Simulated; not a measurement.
**Worked example: self-consistent single point of N₂ (R3, 8 atoms in the cell) in the unnamed code**

Computed with PBE (plane waves, PAW; the unnamed code).

The input file:

Unnamed-code input:
```yaml
# N2
crystal:
  lattice:
    - [5.67825000, 0.00000000, 0.00000000]
    - [0.00000000, 5.67825000, 0.00000000]
    - [0.00000000, 0.00000000, 5.67825000]
  atoms:
    - { symbol: N, position_ang: [5.36026800, 3.15710700, 2.52114300] }
    - { symbol: N, position_ang: [2.52114300, 5.36026800, 3.15710700] }
    - { symbol: N, position_ang: [5.38913622, 5.38913622, 5.38913622] }
    - { symbol: N, position_ang: [0.31798200, 0.31798200, 0.31798200] }
    - { symbol: N, position_ang: [3.15710700, 2.52114300, 5.36026800] }
    - { symbol: N, position_ang: [3.15710700, 0.31798200, 2.52114300] }
    - { symbol: N, position_ang: [2.52114300, 3.15710700, 0.31798200] }
    - { symbol: N, position_ang: [0.31798200, 2.52114300, 3.15710700] }
basis:
  ecutwfc: 420.0
kpoints:
  mp_grid: { grid: [5, 5, 5] }
hamiltonian:
  xc: pbe
  pseudopotentials: { kind: paw }
scf:
  occupations: { method: fermi_dirac, width: 0.02 }
output:
  forces: true
  eigenvalues: true
  stress: true
```

Output (repeated stretches shortened):

```
WARN dft: RAYON_NUM_THREADS=1 ignored (pool sized by the plan → 1); use --threads N
Pseudopotentials: kind: paw
Pseudopotential: N, paw, valence charge 5
Crystal: 8 atoms, lattice volume = 183.081 Å³
Basis set: ecut = 420 eV, 3695 PW (Γ), exchange–correlation on 80×80×80 points (8 copies of the dense FFT grid, shifted against one another)
Bands: 28, of which v1, the nominal top of the filled ones, is band 20 counted from 1 (19 counted from 0)
Symmetry: 3 space group operations
Space group: R3 (ITA 146), of the structure as read, at distance tolerance 5.7e-5 Å
k-points: 23 of 125 (time reversal used)
Initial density: superposition of atomic densities (neutral atoms: chi_scale 0, normalization atom), corrected by the library's trained network
Initial wavefunctions: pseudopotential atomic-orbital guess
Eigensolver: davidson
Functional: x = pbe(κ = 0.804, μ = 0.2195149727645171), c = pbe(β = 0.06672455060314922)
SCF iter   1: F=—  HF=-3071.924755 eV  |F-HF|=—  |Δ(HF+E_count)|=         —  Δρ=3.87e-3  dr2=2.55e-2  ethr=1.77e-3  ⟨swp⟩=5.7  Hψ=2829  notcnv=0
all-band conjugate gradients solve this SCF's bands
preconditioner: auto → Resta (q_TF=auto, 2.117 Å⁻¹)
SCF iter   2: F=—  HF=-3071.949992 eV  |F-HF|=—  |Δ(HF+E_count)|=   2.52e-2  Δρ=1.67e-3  dr2=4.18e-3  ethr=6.37e-5  ⟨swp⟩=2.4  Hψ=1302  notcnv=0  defer=46
SCF iter   3: F=—  HF=-3071.952072 eV  |F-HF|=—  |Δ(HF+E_count)|=   2.08e-3  Δρ=5.01e-4  dr2=2.45e-4  ethr=1.04e-5  ⟨swp⟩=2.0  Hψ=1104  notcnv=0  defer=46
SCF iter   4: F=—  HF=-3071.952237 eV  |F-HF|=—  |Δ(HF+E_count)|=   1.66e-4  Δρ=3.13e-4  dr2=1.82e-4  ethr=6.12e-7  ⟨swp⟩=2.0  Hψ=1035  notcnv=0  defer=46
SCF iter   5: F=—  HF=-3071.952201 eV  |F-HF|=—  |Δ(HF+E_count)|=   3.61e-5  Δρ=5.95e-5  dr2=5.98e-6  ethr=4.55e-7  ⟨swp⟩=2.9  Hψ=1025  notcnv=0  defer=46
SCF iter   6: F=—  HF=-3071.952400 eV  |F-HF|=—  |Δ(HF+E_count)|=   1.99e-4  Δρ=1.37e-5  dr2=1.95e-7  ethr=1.49e-8  ⟨swp⟩=3.0  Hψ=1035  notcnv=0  defer=46
SCF iter   7: F=-3071.952401 eV  HF=-3071.952401 eV  |F-HF|=2.35e-9  |Δ(HF+E_count)|=   4.23e-7  Δρ=1.96e-6  dr2=7.36e-9  ethr=2.50e-10  ⟨swp⟩=7.7  Hψ=2614  notcnv=0
SCF 1 converged in 7 iterations: F = -3071.952401 eV  dr2 = 7.36e-9
SCF converged after 7 iterations
Free energy (F): -3071.952401 eV
Harris-Foulkes:  -3071.952401 eV  (|F-HF|=2.35e-9)
Internal energy: -3071.952401 eV  (E = F + TS)
E sigma→0 (E₀):  -3071.952401 eV
Fermi energy:    -1.954753 eV
--- Per-component energies (eV) ---
  E_band       = -428.986869
  E_kinetic    = 1006.824197
  E_local      = -3026.550931  (includes V_loc(G=0)·N_el)
  E_nonlocal   = 385.981639
  E_hartree    = 971.883209
  E_xc         = -461.132010
  E_vxc        = -583.247200  (∫ρ·V_xc dr)
  E_paw        = -1020.022966  (= ΣΔE_a)
  E_vpaw       = -155.760915  (= ΣTr[D̂ρ^β])
  E_aug_tail   = 0.000695  (compensation charges beyond the density's cutoff)
  E_ewald      = -928.936233
  E_smearing   = -0.000000  (= −TS)
  E_closure    = -0.000000  (closes the sum)
  Σ components = -3071.952401   (vs F -3071.952401, Δ=0.00e0)
--- Forces (eV/Å), atoms counted from 1 ---
  atom   1  N      0.00700934    -0.00349233     0.00584583
  atom   2  N      0.00584583     0.00700934    -0.00349233
  atom   3  N     -4.88374631    -4.88374631    -4.88374631
  atom   4  N      4.87994538     4.87994538     4.87994538
  atom   5  N     -0.00349233     0.00584583     0.00700934
  atom   6  N     -0.00368184    -0.00748843     0.00563605
  atom   7  N      0.00563605    -0.00368184    -0.00748843
  atom   8  N     -0.00748843     0.00563605    -0.00368184
  max |Σ_I F_I| component: 2.77e-5 eV/Å
--- Stress (GPa, compression-positive) ---
        3.073264       2.597031       2.597031
        2.597031       3.073264       2.597031
        2.597031       2.597031       3.073264
  P = ⅓ Tr σ = 3.0733 GPa (30.733 kbar)
  The stress holds the Pulay correction. Without it, at fixed plane waves, as pw.x and ABINIT print it: P = 2.6911 GPa
--- Band table (eV; the first three rows and the last of 23) ---
  k-point 0: bands = ["-24.5372", "-23.8122", "-23.7733", "-23.7733", "-9.2405", "-9.2405", "-9.1368", "-8.8275", "-7.6596", "-7.6596", "-7.3627", "-7.2531", "-7.2531", "-7.0873", "-7.0873", "-7.0230", "-6.5615", "-5.7402", "-5.7216", "-5.7216", [...]
  k-point 1: bands = ["-24.5370", "-23.8089", "-23.7765", "-23.7731", "-9.2355", "-9.2285", "-9.1407", "-8.8285", "-7.6754", "-7.6545", "-7.3646", "-7.2761", "-7.2446", "-7.1543", "-7.1003", "-7.0608", "-6.4027", "-5.7734", "-5.7240", "-5.7135", [...]
  k-point 2: bands = ["-24.5367", "-23.8015", "-23.7840", "-23.7730", "-9.2274", "-9.2031", "-9.1535", "-8.8299", "-7.7038", "-7.6461", "-7.3888", "-7.2984", "-7.2396", "-7.1978", "-7.1332", "-7.1091", "-6.1335", "-5.9083", "-5.7127", "-5.7011", [...]
  k-point 22: bands = ["-24.5362", "-23.7885", "-23.7847", "-23.7847", "-9.2319", "-9.2300", "-9.2207", "-8.8764", "-7.6776", "-7.6656", "-7.3651", "-7.3421", "-7.1711", "-7.1402", "-7.0541", "-7.0259", "-5.9576", "-5.9090", "-5.8804", "-5.8755", [...]
```

The run converged in 7 iterations.

The starting cell has typed, rounded lattice constants, without a prior relaxation at this level. Its lattice was rescaled by up to half a per cent. One atom was moved a little off its site on purpose. With a pressure of about 3 GPa the cell is away from its equilibrium volume at this level. Forces in this geometry exceed 1 eV/Å. The unnamed code's pressure includes its estimate of the finite-basis (Pulay) stress.
